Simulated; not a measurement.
Start of a relaxation of (ZnS)11/(CdS)1 wurtzite (0001) superlattice on CdS (ZnS held in this type, which need not be the stable form):

```xyz
24
Lattice="4.1963 0.0000 0.0000 -2.0981 3.6341 0.0000 0.0000 0.0000 35.8000" Properties=species:S:1:pos:R:3 pbc="T T T"
Zn     0.0000     2.4227     0.0000
S      0.0000     2.4227     2.2140
Zn     2.0982     1.2114     2.9441
S      2.0982     1.2114     5.1581
Zn     0.0000     2.4227     5.8883
S      0.0000     2.4227     8.1023
Zn     2.0982     1.2114     8.8324
S      2.0982     1.2114    11.0464
Zn     0.0000     2.4227    11.7765
S      0.0000     2.4227    13.9905
Zn     2.0982     1.2114    14.7207
S      2.0982     1.2114    16.9347
Zn     0.0000     2.4227    17.6648
S      0.0000     2.4227    19.8788
Zn     2.0982     1.2114    20.6089
S      2.0982     1.2114    22.8229
Zn     0.0000     2.4227    23.5531
S      0.0000     2.4227    25.7671
Zn     2.0982     1.2114    26.4972
S      2.0982     1.2114    28.7112
Zn     0.0000     2.4227    29.4413
S      0.0000     2.4227    31.6553
Cd     2.0982     1.2114    32.5021
S      2.0982     1.2114    35.0699
```

Calculation: PBE (plane waves to 420 eV, PAW). No spin–orbit coupling. Its k-point mesh 9×9×1, Fermi–Dirac width 0.01 eV.

Held fixed: cell quantities a, b, angles; free forces relaxed under 0.02 eV/Å.

### Question
What does it relax into, and how much energy is released?

### Answer
The energy falls by 0.669 eV, and the end has space group P3m1, which the start had and the run cannot lower.

```xyz
24
Lattice="4.1963 0.0000 0.0000 -2.0981 3.6341 0.0000 0.0000 0.0000 36.4374" Properties=species:S:1:pos:R:3 pbc="T T T"
Zn     0.0000     2.4227    -0.0801
S      0.0000     2.4227     2.2778
Zn     2.0981     1.2114     2.9165
S      2.0981     1.2114     5.2771
Zn     0.0000     2.4227     5.9189
S      0.0000     2.4227     8.2792
Zn     2.0981     1.2114     8.9211
S      2.0981     1.2114    11.2816
Zn     0.0000     2.4227    11.9236
S      0.0000     2.4227    14.2841
Zn     2.0981     1.2114    14.9263
S      2.0981     1.2114    17.2868
Zn     0.0000     2.4227    17.9290
S      0.0000     2.4227    20.2895
Zn     2.0981     1.2114    20.9317
S      2.0981     1.2114    23.2922
Zn     0.0000     2.4227    23.9343
S      0.0000     2.4227    26.2948
Zn     2.0981     1.2114    26.9371
S      2.0981     1.2114    29.2970
Zn     0.0000     2.4227    29.9313
S      0.0000     2.4227    32.2876
Cd     2.0981     1.2114    33.1378
S      2.0981     1.2114    35.7077
```
